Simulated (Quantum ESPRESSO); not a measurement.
A self-consistent single point of Cu2WSe4 (I-42m, 7 atoms in the cell) with Quantum ESPRESSO.

Level of theory: PBEsol+U, PseudoDojo standard norm-conserving (PBESOL) pseudopotentials (plane waves; Quantum ESPRESSO).

```
CELL_PARAMETERS angstrom
     -2.72473     2.72473     5.49519
      2.72473    -2.72473     5.49519
      2.72473     2.72473    -5.49519
ATOMIC_POSITIONS crystal
  Cu 0.00000 0.50000 0.50000
  Cu 0.50000 0.00000 0.50000
  W  0.00000 0.00000 0.00000
  Se 0.88287 0.36733 0.00000
  Se 0.63267 0.63267 0.51554
  Se 0.36733 0.88287 0.00000
  Se 0.11713 0.11713 0.48446
```

Reference input (self-consistent single point, DFT, PBEsol, plane waves, PseudoDojo standard norm-conserving (PBESOL) pseudopotentials): ecutwfc = 95 Ry; occupations = fixed; potentials = {Cu: Cu.upf, W: W.upf, Se: Se.upf}; K_POINTS = automatic 3 3 3 0 0 0; nbnd = 64; conv_thr = 1e-10 Ry; mixing_beta = 0.7. This run's input differs from it in these lines:

```diff
@@ -38,2 +38,4 @@
    2.7247320000     2.7247320000    -5.4951900000
+HUBBARD {ortho-atomic}
+U Cu-3d 7
```

Output (repeated stretches shortened):

```
     Self-consistent Calculation

     iteration #  1     ecut=    95.00 Ry     beta= 0.70

     =================== HUBBARD OCCUPATIONS ===================
     ------------------------ ATOM    1 ------------------------
     Tr[ns(  1)] =   9.70395
     eigenvalues:
       0.943  0.954  0.981  0.985  0.989
     ------------------------ ATOM    2 ------------------------
     Tr[ns(  2)] =   9.70395
     eigenvalues:
       0.943  0.954  0.981  0.985  0.989

     Number of occupied Hubbard levels =   19.4079

     Threshold (ethr) on eigenvalues was too large:
     Diagonalizing with lowered threshold

   [... lines left out ...]

     iteration #  2     ecut=    95.00 Ry     beta= 0.70

     total energy              =   -1878.25705549 Ry
     estimated scf accuracy    <       0.66568169 Ry

     iteration #  3     ecut=    95.00 Ry     beta= 0.70

     total energy              =   -1878.36575543 Ry
     estimated scf accuracy    <       0.05620975 Ry

   [... 7 blocks of this kind left out ...]

     iteration # 11     ecut=    95.00 Ry     beta= 0.70

     total energy              =   -1878.38646775 Ry
     estimated scf accuracy    <          1.3E-10 Ry

     iteration # 12     ecut=    95.00 Ry     beta= 0.70
     End of self-consistent calculation

     =================== HUBBARD OCCUPATIONS ===================
     ------------------------ ATOM    1 ------------------------
     Tr[ns(  1)] =   9.81947
     eigenvalues:
       0.965  0.973  0.988  0.990  0.994
     ------------------------ ATOM    2 ------------------------
     Tr[ns(  2)] =   9.81947
     eigenvalues:
       0.965  0.973  0.988  0.990  0.994

     Number of occupied Hubbard levels =   19.6389

     highest occupied, lowest unoccupied level (ev):     8.1620    9.9464

!    total energy              =   -1878.38646775 Ry
     estimated scf accuracy    <          2.9E-11 Ry

     Hubbard energy            =       0.09056754 Ry

     convergence has been achieved in  12 iterations

     Forces acting on atoms (cartesian axes, Ry/au):

   [... lines left out ...]

     Total force =     0.081651     Total SCF correction =     0.000020

          total   stress  (Ry/bohr**3)                   (kbar)     P=       50.85
   0.00036686  -0.00000000  -0.00000000           53.97       -0.00       -0.00
  -0.00000000   0.00036686  -0.00000000           -0.00       53.97       -0.00
  -0.00000000  -0.00000000   0.00030329           -0.00       -0.00       44.62

   JOB DONE.
```

The run converged in 12 iterations. Against the reference run the pressure goes from 4.10 to 5.08 GPa, the largest force goes from 1.136 to 1.050 eV/Å and the gap on the mesh goes from 1.674 to 1.784 eV.

The starting cell comes from a database of computed structures (which also holds hypothetical and non-ambient phases and stackings), without a prior relaxation at this level. Its lattice was rescaled by a random factor within 2.5 % of one. Spin-orbit coupling is off. Spin polarisation is off. The U value is a test value, and it acts on a nearly full Cu 3d shell (Cu⁺, d¹⁰). With a pressure of about 5 GPa the cell is away from its equilibrium volume at this level. Forces in this geometry exceed 1 eV/Å.

Cost on one core of a shared machine: roughly 4 min.
